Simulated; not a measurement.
**OH on the 1x1 (10-10) surface of wurtzite GaN (cut with top plane Ga + N), one in a 2x1 cell, started at the site 'top Ga'**

Host crystal: wurtzite GaN, with a band gap (PBE, scalar-relativistic without spin-orbit coupling).

Calculation: r2SCAN, at the PBE geometry (plane waves to 500 eV, PAW).

Model: 34-atom slab, 9.3 Å thick at the start under the adsorbate (thin: gaps and levels are the slab's own), 3x4x1 mesh, Fermi-Dirac 0.01 eV, dipole correction, single point; no symmetry held, on the structure that PBE left; spin-polarised, ending with about 1.0 μB a cell; orders that need a larger cell were not tried, no spin-orbit, no U, no dispersion correction. The program's check for a lower electronic state was not made. It is one chosen start, not shown to be the lowest state of the adsorbate.

```json
{
  "adsorption energy against H2O(g) − ½ H2(g) at the same level": "103 meV",
  "change_of_the_step_from_the_bottom_to_the_top_vacuum_level_against_the_clean_slab": "0.31 eV",
  "height of the binding atom over the mean of the host atoms within 0.3 Å of the top one": "1.747 Å",
  "magnetic_moment_of_the_cell": "1.00 μB",
  "nearest_host_atoms_of_the_binding_atom": "Ga at 1.82 Å, N at 3.08 Å, N at 3.17 Å",
  "note": "in the relaxation the adsorbate left its starting site by 0.8 Å"
}
```

A negative adsorption energy means that the adsorbate is more stable on the surface than in its reference.
